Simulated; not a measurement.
Step 1 of the relaxation of C on the Si site + O vacancy in alpha quartz, charge +1: positions (Å) and forces (eV/Å). Computed with PBE, PAW (plane waves to 420 eV). 2×2×2 Γ-centred k-points, spin-polarised from a moment of 1 μB. The relaxation began from the geometry relaxed at the charge before, with small random moves.

```
71
Lattice="10.0423 0.0000 0.0000 -5.0211 8.6968 0.0000 0.0000 0.0000 11.0190" Properties=species:S:1:pos:R:3:forces:R:3 pbc="T T T"
C     -1.0042     2.1865     1.6167   -2.0546   -0.3380    1.8160
Si     2.5890    -0.1433     3.7118   -0.2393    0.0332    0.0296
Si     0.7881     2.1953     0.2786    1.5858    0.3062    0.1077
O     -0.8285     3.3746     2.3828   -0.5235   -1.1173   -1.6018
O      1.7191     0.7949     4.7212    0.0979   -0.2198   -0.2266
O      0.9679     3.2984     4.3913   -0.8078    0.9263   -0.9761
O      3.5243     0.7378     2.7125   -0.0072    0.0340   -0.0462
O      2.2394     2.3534     1.1244   -1.8323    0.0861   -0.9745
Si    -1.2904     2.1973     7.3477   -0.1379   -0.2601   -0.1738
Si     2.1623     0.0792     9.3433   -0.2251   -0.1841    0.0565
Si     1.2908     2.1653     5.4785    0.2077   -0.5120    0.2981
O     -0.9588     3.4723     8.2865    0.1315    0.1716    0.2333
O     -0.0043     1.8544     6.4118   -0.0351    0.0210    0.0559
O      1.0475     1.0012    10.2137    0.2560   -0.3506   -0.3912
O      0.5325     3.6007    10.5019    0.0897   -0.5378    0.4643
O      3.0490     0.8637     8.2275   -0.0265    0.2010    0.0042
O      2.5493     2.6898     6.3782   -0.0944    0.0436    0.0326
Si    -3.7160     6.4065     1.8404    0.2571   -0.6363    0.0234
Si    -0.0734     4.2266     3.5167    2.1637    1.7315    0.7295
Si    -1.2521     6.7037     0.0062    0.2658    0.0409   -0.1710
O     -3.4721     7.6162     2.8619    0.2392    0.8770    0.6900
O     -2.3460     6.0851     1.0287    0.0019   -0.2444    0.0569
O     -1.1214     4.9646     4.5309   -0.0816   -0.3163   -0.1357
O     -1.4158     7.6177     4.5483    0.1247   -0.3310    0.1733
O      0.8219     5.4770     2.8114   -0.9836   -1.8013    1.0334
O      0.1282     7.0319     0.8027   -0.0200    0.0424   -0.1555
Si    -3.7070     6.4904     7.3522    0.1985   -0.0591   -0.3905
Si    -0.0580     4.4361     9.2308   -0.3022    0.4727   -0.2778
Si    -1.1502     6.3058     5.4765   -0.0126    0.4792    0.0939
O     -3.6711     7.6288     8.5110    0.0322    0.3327    0.2954
O     -2.2646     6.2049     6.6439   -0.2784   -0.0098    0.1298
O     -0.9927     5.6355     9.8159   -0.0010    0.0267    0.0918
O     -1.8311     8.0959    10.4097   -0.1460    0.1816   -0.0470
O      1.1434     5.1093     8.3392    0.0424   -0.0816    0.0112
O      0.2835     6.5060     6.2051    0.0015   -0.0860    0.0488
Si     3.6536     2.1288     1.8786    0.6676   -0.0367    0.6340
Si     7.7570     0.3149     3.5049   -1.1574   -1.0962   -0.0144
Si     6.3826     2.2070     0.0800    0.1391   -0.7708   -0.0335
O      3.8341     3.3859     2.8980    0.0499   -0.1051   -0.0876
O      5.0261     2.0432     0.9693   -0.1012    0.0692    0.1940
O      6.6715     1.2937     4.2415    0.1804    0.0103   -0.1793
O      5.6422     3.6434     4.8568    0.1410   -0.1794    0.1667
O      8.8813     1.0765     2.5770    1.1561    1.3294   -1.4509
O      7.8562     2.3111     0.8838    0.8857    0.1784    0.2147
Si     3.7092     2.0640     7.3345    0.1769   -0.1377    0.1417
Si     7.4487    -0.0409     9.1932   -0.7907    0.8129   -0.3066
Si     6.1822     2.2388     5.4780   -0.1418    0.1272    0.2893
O      4.2187     3.1578     8.4111   -0.1014   -0.1542   -0.0711
O      4.9631     1.5713     6.3789    0.0743    0.0552   -0.0179
O      6.4873     0.8870    10.1631    0.4672   -0.4216   -0.3329
O      6.2312     3.5001    10.1538    0.0606    0.5307   -0.1503
O      8.4034     0.8941     8.2538   -0.0762   -0.0790    0.1235
O      7.4519     2.5558     6.4433   -0.0589    0.0375   -0.0919
Si     1.3372     6.6153     1.8124    0.0947    0.6968    0.0809
Si     4.8326     4.4020     3.6754    0.0188    0.1187   -0.1402
Si     3.8132     6.4411    -0.0269    0.3732    0.6289    0.0858
O      1.8482     7.9524     2.6110    0.1097    0.2155   -0.1397
O      2.5956     6.0237     0.9670    0.2415    0.0469   -0.2745
O      3.9341     5.5880     4.3119   -0.0881    0.2856    0.2254
O      3.5008     8.1571     4.6528    0.2245   -0.0038    0.3356
O      5.9108     5.0471     2.6317    0.0050   -0.1593   -0.0109
O      5.1645     6.8576     0.8273   -1.1632    0.1345   -0.8075
Si     1.4078     6.4075     7.3701   -0.0267    0.1314   -0.2697
Si     5.1356     4.2323     9.1824   -0.0116    0.1723   -0.0553
Si     3.8815     6.7750     5.4373   -0.0925   -0.2391   -0.3100
O      1.4032     7.7637     8.2803    0.1244    0.0475    0.1552
O      2.8362     6.3195     6.5973   -0.1002   -0.0470    0.1478
O      4.1494     5.1495    10.0843   -0.0922    0.0030   -0.0230
O      3.4044     7.7429    10.0662    0.6052   -1.0985    0.9127
O      5.8991     5.1075     8.0657    0.0457   -0.0221   -0.0226
O      5.3124     6.9613     6.1707    0.2744   -0.0035    0.1746
```

The cell's energy here lies 2.77 eV above the relaxed end, reached after 21 steps.
